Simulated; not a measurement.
## ZrS2: uniaxial strain ε_zz = −2.50 %

Consider ZrS₂ in the CdI2 type structure (space group P-3m1, No. 164; a = 3.578 Å, c = 5.540 Å; layered, stacked along the Cartesian z axis). Axes: x lies along a and z along c of the hexagonal cell.

It is then changed as follows: uniaxial strain ε_zz = −2.50 %, all other strain components held at zero; the atoms relax in the strained cell.

Method: PBEsol-D3(BJ) (PAW; 420 eV plane waves; scalar-relativistic without spin-orbit coupling). k-mesh 11×11×6 (Γ-centred); smearing 0.05 eV (Fermi–Dirac).

```csv
quantity,base,changed,shift
volume per atom,20.48 Å³,19.96 Å³,-0.512 Å³
space group,P-3m1 (No. 164),P-3m1 (No. 164),–
shortest interatomic distance,2.534 Å,2.528 Å,-0.0052 Å
energy relative to the base (free energy F),0 meV/atom,+3.2 meV/atom,+3.2 meV/atom
band gap,0.29 eV,0.15 eV,-0.14 eV
gap character,"indirect, Γ → L","indirect, Γ → L",–
smallest direct gap,1.22 eV,1.05 eV,-0.17 eV
width of the top valence band,2.29 eV,2.52 eV,+0.23 eV
hole mass,"0.17 mₑ along c, 2.1 mₑ across (at Γ)","0.17 mₑ along z, 1.1 mₑ across (at Γ)",–
"valence-band top at Γ (three highest levels, from the VBM)","0.00, -0.35, -0.35 eV","0.00, -0.53, -0.53 eV",–
largest internal atomic displacement,–,0.028 Å,–
"stress (xx, yy, zz, yz, xz, xy; compression positive)",–,"(0.43, 0.43, 2.14, 0.00, 0.00, 0.00) GPa",–
```

Effective masses come from finite differences of ±0.01 Å⁻¹. Whether these cells are dynamically stable was not tested. The zero or small gap of ZrS2 can change with the level of theory.
